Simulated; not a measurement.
# HgS, thickness series

Base system: HgS in the zinc blende structure (space group F-43m, No. 216).

```
CELL_PARAMETERS angstrom
      0.00000     2.93799     2.93799
      2.93799     0.00000     2.93799
      2.93799     2.93799     0.00000
ATOMIC_POSITIONS crystal
  Hg 0.00000 0.00000 0.00000
  S  0.75000 0.75000 0.75000
```

Cartesian axes are those of the cell as printed.

Free-standing slabs (2 atom(s) a layer) normal to [110] with 15 Å of vacuum; in-plane cell held at bulk.

Level of theory: PBEsol, spin-orbit coupling left out, earlier PAW set.

Notes on the quantities. excess energy per area of both faces: slab less bulk energy over the cell's area: twice a surface energy; uncertain by up to 0.09 J/m².

```tsv
change	excess energy per area of both faces	band gap	gap character
base	–	zero	–
1 layer	–	1.97 eV	indirect, U → Γ
2 layers	0.38 J/m²	1.18 eV	direct at Γ
3 layers	0.56 J/m²	0.84 eV	direct at Γ
4 layers	0.45 J/m²	0.70 eV	direct at Γ
5 layers	0.5 J/m²	0.50 eV	direct at Γ
6 layers	0.5 J/m²	0.41 eV	direct at Γ
7 layers	0.5 J/m²	0.30 eV	direct at Γ
```

Slab and bulk use different k-meshes, which limits the precision of the excess energy. Spin-orbit coupling, missing from the scalar runs, can matter with Hg. No phonon test of stability was made. The final runs are not spin-polarised. The zero or small gap of HgS can change with the level of theory. Labels are those of the standard path for the cell's own space group.
